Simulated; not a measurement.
Base system: Li in the bcc (W type) structure (space group Im-3m, No. 229; a = 3.435 Å; relaxed with 0.1 eV smearing). Axes: x, y, z lie along the cube axes.

Computed with PBE (plane waves to 420 eV, PAW, scalar-relativistic without spin-orbit coupling).

For the base:

| Item | Result |
|---|---|
| Shortest interatomic distance | 2.975 Å |

The change: compressive biaxial strain of 2.50 % in the plane normal to [001], as in epitaxy on a mismatched substrate; the out-of-plane cell vector and the atoms relax.

Question: Predict the new ratio −ε⊥/ε∥, shortest interatomic distance and in-plane stress.

Answer: The ratio −ε⊥/ε∥ comes out as 2.04; the shortest interatomic distance rises by 0.003 Å (2.975 Å → 2.978 Å); the mean in-plane stress (compression positive) comes out as 0.0 GPa.

Stability against distortions was not tested.

The program is a quantum-chemistry and plane-wave code.
